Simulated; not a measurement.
**Carrier properties of SnC under load (space group R3m)**

Input:

```yaml
crystal:
  lattice:
    - [0.01733, 2.51568, 2.51568]
    - [2.51568, 0.01733, 2.51568]
    - [2.51568, 2.51568, 0.01733]
  atoms:
    - { symbol: Sn, position: [0.00050, 0.00050, 0.00050] }
    - { symbol: C, position: [0.24950, 0.24950, 0.24950] }
```

Level of theory: PBE with spin-orbit coupling, rigid bands (plane waves, PAW). Condition of this run: biaxial stress in (111) of 2.5 GPa (compression positive) (the target of the relaxation). Geometry: cell and atoms relaxed with PBEsol, then loaded as said.

```json
{
 "band_gap": "0.83 eV",
 "electron conductivity mass (300 K, dilute)": "0.101 mₑ",
 "hole conductivity mass (300 K, dilute)": "0.58 mₑ",
 "effective density of states N_c (300 K)": "7.2e17 cm⁻³",
 "effective density of states N_v (300 K)": "2.3e19 cm⁻³",
 "density_of_states_mass_electrons": "0.093 mₑ",
 "density_of_states_mass_holes": "0.96 mₑ",
 "Seebeck coefficient, n-type 1e19 cm⁻³, 300 K": "-66 μV/K",
 "best n-type power factor at 300 K for τ = 10 fs (best axis; densities from 1e16 to 1e21 cm⁻³ tried, whether or not they can be reached)": "6.2 μW/(cm·K²) at 3e20 cm⁻³",
 "Seebeck coefficient, p-type 1e19 cm⁻³, 300 K": "341 μV/K",
 "best p-type power factor at 300 K for τ = 10 fs (best axis; densities from 1e16 to 1e21 cm⁻³ tried, whether or not they can be reached)": "15.6 μW/(cm·K²) at 3e20 cm⁻³"
}
```

Rigid bands; masses and Seebeck coefficients take one relaxation time τ for all states and one kind of carrier; polarons and phonon drag are left out. Geometry: cell and atoms relaxed with PBEsol.

Computed structure with no diffraction record at hand here (it may be known, metastable or hypothetical): SnC under load (space group R3m).
